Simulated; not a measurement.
**Effect of electrons 2.0×10^21 cm⁻³ on BaTiO3**

Start from BaTiO3 (space group R3m, No. 160; a = 5.6346 Å, c = 6.9250 Å (hexagonal axes)).

Modification: 0.127 electrons added to each cell, a density of 2.0×10^21 cm⁻³, with a uniform compensating background at fixed cell and a 300 K Fermi–Dirac width.

Level of theory: PBEsol, no spin-orbit coupling. Γ-centred 12×12×12 mesh, Fermi–Dirac width 0.0259 eV.

Gap between the host's bands: 1.94 eV (base 2.32 eV)
Gap character: indirect, T → Γ (base indirect, T → Γ)
Fermi level relative to the doped band's edge (positive inside the band; to 0.05 eV): +0.20 eV

Final structure:

```xyz
5
Lattice="2.8173 1.6266 2.3083 -2.8173 1.6266 2.3083 0.0000 -3.2531 2.3083" Properties=species:S:1:pos:R:3 pbc="T T T"
Ba     0.0000     0.0000    -0.0384
Ti     0.0000     0.0000     3.4267
O     -1.4078     0.8128     4.5747
O      0.0000    -1.6256     4.5747
O      1.4078     0.8128     4.5747
```
Cell charge -0.126938.

Cost of the whole job for the changed cell (relaxation, final SCF and bands): very roughly 2.5 core-minutes.

Charged cell with a jellium background: band edges are those of the host's band count, energies are not comparable with the neutral cell, and many-body gap narrowing is missing. Whether these cells are dynamically stable was not tested. The final runs are not spin-polarised. This is not the structure that BaTiO3 has at room temperature and ambient pressure.
